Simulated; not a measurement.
Consider the energy of the reaction between neutral defects in AlN (wurtzite, P6₃mc). Reaction: cell B + Al (fcc) → cell A. A negative value means that the right-hand side lies lower.

Cell A: a supercell of 72 sites of AlN (wurtzite, P6₃mc) with Nb off the lattice sites (6 N at 2.21–2.37 Å and 6 Al at 2.29–2.48 Å); an odd number of electrons; spin state with PBE: net moment 1.0 μB a cell, k-point mesh 3×3×2.
```
CELL_PARAMETERS angstrom
      9.39063     0.00000     0.00000
     -4.69532     8.13253     0.00000
      0.00000     0.00000    10.03608
ATOMIC_POSITIONS crystal
  Al 0.22194 0.11055 0.24858
  Al 0.11013 0.22173 0.49887
  N  0.22205 0.11077 0.44063
  N  0.11007 0.22170 0.19263
  Al 0.20747 0.08160 0.73736
  Al 0.10528 0.21931 0.00348
  N  0.21267 0.09201 0.94065
  N  0.10767 0.22050 0.68948
  Al 0.22194 0.44473 0.24858
  Al 0.10946 0.55721 0.49175
  N  0.22205 0.44462 0.44063
  N  0.11032 0.55635 0.19231
  Al 0.20747 0.45920 0.73736
  Al 0.10864 0.55803 0.00204
  N  0.21267 0.45400 0.94065
  N  0.10360 0.56306 0.68050
  Al 0.22355 0.77844 0.24826
  Al 0.10946 0.88558 0.49175
  N  0.22445 0.77889 0.43695
  N  0.11032 0.88730 0.19231
  Al 0.22246 0.77790 0.74976
  Al 0.10864 0.88394 0.00204
  N  0.22108 0.77721 0.93964
  N  0.10360 0.87387 0.68050
  Al 0.55620 0.11046 0.25013
  Al 0.44494 0.22173 0.49887
  N  0.55597 0.11070 0.44056
  N  0.44496 0.22170 0.19263
  Al 0.55593 0.11074 0.75107
  Al 0.44736 0.21931 0.00348
  N  0.55690 0.10976 0.94076
  N  0.44616 0.22050 0.68948
  Al 0.55612 0.44473 0.24858
  Al 0.44494 0.55654 0.49887
  N  0.55590 0.44462 0.44063
  N  0.44496 0.55659 0.19263
  Al 0.58506 0.45920 0.73736
  Al 0.44736 0.56139 0.00348
  N  0.57466 0.45400 0.94065
  N  0.44616 0.55900 0.68948
  Al 0.55620 0.77907 0.25013
  Al 0.44463 0.88898 0.49978
  N  0.55597 0.77860 0.44056
  N  0.44489 0.88911 0.18980
  Al 0.55593 0.77853 0.75107
  Al 0.44346 0.88840 0.99926
  N  0.55690 0.78047 0.94076
  N  0.44404 0.88869 0.69059
  Al 0.88759 0.11046 0.25013
  Al 0.77769 0.22204 0.49978
  N  0.88807 0.11070 0.44056
  N  0.77756 0.22178 0.18980
  Al 0.88814 0.11074 0.75107
  Al 0.77827 0.22321 0.99926
  N  0.88620 0.10976 0.94076
  N  0.77798 0.22263 0.69059
  Al 0.88822 0.44311 0.24826
  Al 0.78108 0.55721 0.49175
  N  0.88777 0.44222 0.43695
  N  0.77937 0.55635 0.19231
  Al 0.88877 0.44421 0.74976
  Al 0.78272 0.55803 0.00204
  N  0.88946 0.44559 0.93964
  N  0.79280 0.56306 0.68050
  Al 0.88822 0.77844 0.24826
  Al 0.77769 0.88898 0.49978
  N  0.88777 0.77889 0.43695
  N  0.77756 0.88911 0.18980
  Al 0.88877 0.77790 0.74976
  Al 0.77827 0.88840 0.99926
  N  0.88946 0.77721 0.93964
  N  0.77798 0.88869 0.69059
  Nb 0.33333 0.33333 0.83935
```

Cell B: a supercell of 72 sites of AlN (wurtzite, P6₃mc) with Nb on an Al site (5 N at 2.04–2.72 Å); spin state with PBE: net moment 2.0 μB a cell, k-point mesh 3×3×2.
```xyz
72
Lattice="9.3906 0.0000 0.0000 -4.6953 8.1325 0.0000 0.0000 0.0000 10.0361" Properties=species:S:1:pos:R:3 pbc="T T T"
Al     1.5651     0.9064     2.5079
Al    -0.0235     1.7734     5.0414
N      1.5651     0.9111     4.4292
N      0.0007     1.7891     1.8929
Al     1.5651     0.9014     7.5299
Al     0.0003     1.7992    10.0251
N      1.5651     0.8975     9.4372
N     -0.0024     1.8049     6.9469
Al    -0.0538     3.5834     2.4730
Al    -1.6062     4.5147     5.0414
N     -0.1771     3.5122     4.3694
N     -1.5805     4.5277     1.8929
Al     0.0123     3.6215     7.5301
Al    -1.5719     4.5224    10.0251
N      0.0027     3.6160     9.4629
N     -1.5683     4.5172     6.9469
Al    -1.5627     6.3239     2.5079
Al    -3.1302     7.2289     5.0160
N     -1.5586     6.3216     4.4292
N     -3.1302     7.2289     1.9235
Al    -1.5670     6.3264     7.5299
Al    -3.1302     7.2289    10.0429
N     -1.5704     6.3283     9.4372
N     -3.1302     7.2289     6.9266
Al     4.6917     0.9015     2.5101
Al     3.1537     1.7734     5.0414
N      4.6944     0.9031     4.4199
N      3.1296     1.7891     1.8929
Al     4.7015     0.9072     7.5342
Al     3.1299     1.7992    10.0251
N      4.7004     0.9065     9.4396
N      3.1326     1.8049     6.9469
Al     3.1840     3.5834     2.4730
Nb     1.5651     4.5181     4.7306
N      3.3073     3.5122     4.3694
N      1.5651     4.5181     2.0092
Al     3.1180     3.6215     7.5301
Al     1.5651     4.5181    10.0600
N      3.1275     3.6160     9.4629
N      1.5651     4.5181     6.9644
Al     1.5651     6.3874     2.4730
Al    -0.0176     7.2662     5.0414
N      1.5651     6.5298     4.3694
N     -0.0161     7.2374     1.8929
Al     1.5651     6.3111     7.5301
Al    -0.0071     7.2326    10.0251
N      1.5651     6.3222     9.4629
N     -0.0008     7.2322     6.9469
Al     7.8291     0.9015     2.5101
Al     6.2604     1.8072     5.0102
N      7.8265     0.9031     4.4199
N      6.2604     1.8072     1.9216
Al     7.8194     0.9072     7.5342
Al     6.2604     1.8072    10.0429
N      7.8204     0.9065     9.4396
N      6.2604     1.8072     6.9263
Al     6.2604     3.6186     2.5101
Al     4.7364     4.5147     5.0414
N      6.2604     3.6156     4.4199
N      4.7107     4.5277     1.8929
Al     6.2604     3.6074     7.5342
Al     4.7021     4.5224    10.0251
N      6.2604     3.6086     9.4396
N      4.6986     4.5172     6.9469
Al     4.6929     6.3239     2.5079
Al     3.1478     7.2662     5.0414
N      4.6888     6.3216     4.4292
N      3.1463     7.2374     1.8929
Al     4.6972     6.3264     7.5299
Al     3.1373     7.2326    10.0251
N      4.7006     6.3283     9.4372
N      3.1311     7.2322     6.9469
```

Reference: Al (fcc, Fm-3m), 1 atom in the cell, k-point mesh 26×26×26 on the run's own vectors. Conventional cell: a = b = c = 4.042 Å, α = β = γ = 90.00°.

Plane-wave PAW calculations with the program, its default PAW set, cutoff 420 eV, 500 eV for r2SCAN. The structures are at rest with PBE, within the held lattices; other levels are single points on them. HSE06 runs on coarser k-point meshes, mended by the PBE difference between the two meshes. Some cells are metallic or hold partly filled levels, where a hybrid on a coarse mesh is less sure. Neutral cells; Fermi-Dirac smearing of at most 0.10 eV in the solids, energies taken to zero width. The lattices are those relaxed with PBE, so at other levels the solids can be strained, which adds to the spread. Larger cells are relaxed from a start prepared with the learned potential CHGNet, on a coarser mesh till forces fall under 0.03 eV/Å, which some starts already meet. A dispersion term (D3(BJ), or D4 for r2SCAN) was computed beside these levels and is taken off wherever the name lacks it. No zero-point or thermal terms. No structure search was made; lower ones may exist. The d electrons get no Hubbard U. No search over spin orders was made beyond those shown. Values are for these cell sizes. Cell A has symmetry P3m1 within 0.02 Å and got no random move, so less symmetric positions, which may lie lower, weren't tried. Cell B has symmetry P3m1 within 0.02 Å and got no random move, so less symmetric positions, which may lie lower, weren't tried.

**Question.** Give the value at the level r2SCAN.

**Answer.** 6.88 eV, for cell B + Al (fcc) → cell A.

**Question.** List the value at the remaining levels and say how far they part.

**Answer.** 
| Functional | value (eV) | less r2SCAN |
|---|---|---|
| HSE06 | 6.68 | -0.20 |

The levels shown span 0.20 eV, from HSE06 (6.68) to r2SCAN (6.88).
